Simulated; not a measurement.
## Thickness series in TiRu

Take TiRu in the CsCl type structure (space group Pm-3m, No. 221; a = 3.0459 Å) as the base. Axes: x, y, z lie along the cube axes.

Free-standing slabs (2 atom(s) a layer) normal to [110] with 15 Å of vacuum; in-plane cell held at bulk.

Calculations: PBEsol/PAW, without spin-orbit coupling.

Notes on the quantities. layer's space group: with vacuum; excess energy per area of both faces: slab less bulk energy over the cell's area: twice a surface energy; uncertain by up to 0.2 J/m².

| case | layer's space group | excess energy per area of both faces | thickness between the outermost nuclei |
|---|---|---|---|
| 1 layer | Pmmm (No. 47) | – | – |
| 2 layers | Pmma (No. 51) | [?] | 2.09 Å |
| 3 layers | Pmmm (No. 47) | [?] | 4.29 Å |
| 4 layers | Pmma (No. 51) | 5.7 J/m² | 6.46 Å |
| 5 layers | Pmmm (No. 47) | 5.7 J/m² | 8.62 Å |
| 6 layers | Pmma (No. 51) | 5.7 J/m² | 10.78 Å |
| 7 layers | Pmmm (No. 47) | 5.7 J/m² | 12.94 Å |

Fill in the withheld entries from the trend.


- 2 layers, excess energy per area of both faces: 5.33 J/m²
- 3 layers, excess energy per area of both faces: 5.8 J/m²

Slab and bulk use different k-meshes, which limits the precision of the excess energy. Stability against distortions was not tested. All final runs are without spin polarisation.
